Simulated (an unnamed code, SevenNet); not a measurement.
For BaClF (P4/nmm, No. 129; start mp-23432), the machine-learned potential SevenNet-l3i5 (trained on PBE and PBE+U data) gives:

| Quantity | Value |
|---|---|
| lattice parameter a | 4.451 Å |
| lattice parameter c | 7.372 Å |

Task: What does PBEsol in the unnamed code (plane waves, PAW) give for the same quantities?

Result: 
- lattice constant a: 4.345 Å (falls by 2.4 %)
- lattice parameter c: 7.163 Å (drops by 2.8 %)

Changes are worked out from the printed values.

Unless a cell is named, each level is at its own relaxed cell (SevenNet-l3i5 24.34, PBEsol 22.54 Å³/atom).

Caveats: the relaxation could not lower the start's symmetry, so the cell can be a saddle point above a distorted one (SevenNet-l3i5, PBEsol). The unnamed code's density-functional and Hartree–Fock values are scalar-relativistic unless marked +SOC, with PAW data made under PBE.

A start named mp-… is a Materials Project structure, which can be a computed phase never made.

The unnamed code is a quantum-chemistry and plane-wave program.
